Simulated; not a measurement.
The starting structures come from a database of crystals and need not be the phases stable at ambient conditions.

Here is the system:

```
CELL_PARAMETERS angstrom
      3.88603     0.00000     0.00000
      1.94301     6.52792     0.00000
      1.94302     0.57833     3.31534
ATOMIC_POSITIONS crystal
  Ga 0.43537 0.69389 0.43537
  Ga 0.56463 0.30611 0.56463
  P  0.05739 0.82784 0.05739
  P  0.94261 0.17216 0.94261
```

Space group of this cell: R-3m. The cell is taken as given; by r2SCAN its mean pressure is -2.3 GPa.

Method: r2SCAN (plane waves, PAW).

The current runs along the normal of the first two printed vectors; no spin-orbit coupling. Scaled by the factor s: both lengths across the current (ions clamped). Meshes 10×10×10 and 8×6 across the current in all rows.

| s | mean pressure (GPa) | slowest mid-gap decay constant κ (1/Å) |
|---|---|---|
| 0.98 | 0.9 | ? |
| 1.00 | -2.3 | 0.102 |
| 1.02 | -5.0 | 0.090 |

Take the slope of the slowest mid-gap decay constant κ against ln s from the two given rows, extrapolate to s = 0.98, and say what the run there gives.

Slope = (0.090 − 0.102) / ln 1.02 = -0.606 1/Å. The line gives 0.102 + (-0.606) × ln 0.98 = 0.114 1/Å. The run gives 0.113 1/Å, 0.001 1/Å under the line, 10 % of the predicted step.
